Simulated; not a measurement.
## Antifluorite Na2O: how far can PBE be trusted?

Programs: an electronic-structure code.

### Question
For which of these properties of antifluorite Na2O does PBE miss the measurement, in which direction and by how much: lattice constant a, cohesive energy?

### Answer
PBE overestimates the lattice constant a by 0.74 %, a modest miss of the usual sign for PBE. It does well for the cohesive energy (-0.09 eV/atom).

```tsv
property	PBE	LDA	PBEsol	HSE06	PBE0	reference	PBE less reference
lattice parameter a (Å)	5.591	5.405	5.522	5.508	5.508	5.55*	+0.74 %
bulk modulus (GPa)	45.4	57.1	48.5	51.7	51.8	–	–
cohesive energy (eV/atom)	2.96	3.51	3.12	2.81	2.81	3.05 ± 0.03	-0.09 eV/atom
band gap (eV), at the measured cell	1.98	1.89	1.92	3.37	4.07	–	–
```

Where no measured value is used, PBE differs from HSE06 by -12.2 % in the bulk modulus; from HSE06 by -1.39 eV in the band gap.

A star marks values at room or unstated temperature without corrections; heat and zero-point motion as a rule enlarge cells and lower moduli and gaps.

Called good within 0.10 eV/atom for the cohesive energy.

Called well off clearly beyond 0.20 eV/atom for the cohesive energy (bounds picked here from the quality of each reference); the lattice constant a is compared with an uncorrected room-temperature reference, and a correction would as a rule widen PBE's miss.

The references are measured values: lattice constant a room temperature, cohesive energy derived from tabulated measurements.

Unless a row names a cell, each level is at its own relaxed cell.

Density-functional gaps are differences of (generalised) Kohn–Sham levels.

The program's density-functional and Hartree–Fock values are scalar-relativistic unless marked +SOC, with PAW data made under PBE.

References as tabulated in Shukla et al. (1998), arXiv:cond-mat/9803380; the CRC Handbook.
